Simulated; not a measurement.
Take TiS2 in the CdI2 type structure (space group P-3m1, No. 164; a = 3.4100 Å, c = 5.7407 Å; layered, stacked along the Cartesian z axis) as the base. Axes: x lies along a and z along c of the hexagonal cell.

Structures relaxed with the program, r2SCAN+rVV10, PAW, cutoff 500 eV, no spin-orbit coupling.

Base:

Simulated powder pattern, Cu Kα, λ = 1.54184 Å (kinematic, ideal powder, no thermal factors, no anomalous dispersion; the 8 strongest lines at most, above 2 %, up to 2θ = 90°):

| 2θ (°) | I/Imax (%) | hkl |
|---|---|---|
| 15.44 | 59 | (001) |
| 34.14 | 100 | (011) |
| 43.99 | 55 | (012) |
| 53.76 | 28 | (110) |
| 57.38 | 21 | (103) |
| 65.24 | 13 | (201) |
| 71.91 | 11 | (202) |
| 89.20 | 13 | (114) |

Perturbation: biaxial strain +4.75 %, plane normal [001], relaxed out of plane (Cartesian); in-plane vectors clamped, the third vector and the atoms free.

**Question.** Where do the lines fall after the change?

**Answer.** 
Simulated powder pattern, Cu Kα, λ = 1.54184 Å (kinematic, ideal powder, no thermal factors, no anomalous dispersion; the 8 strongest lines at most, above 2 %, up to 2θ = 90°):

```tsv
2θ (°)	I/Imax (%)	hkl
15.82	58	(001)
33.08	100	(011)
43.59	53	(012)
51.14	31	(110)
57.65	20	(103)
62.27	13	(201)
69.41	12	(202)
88.76	12	(114)
```

The indices refer to the base's conventional cell; one index is shown for lines that coincide.

Whether these cells are dynamically stable was not tested. All final runs are without spin polarisation.
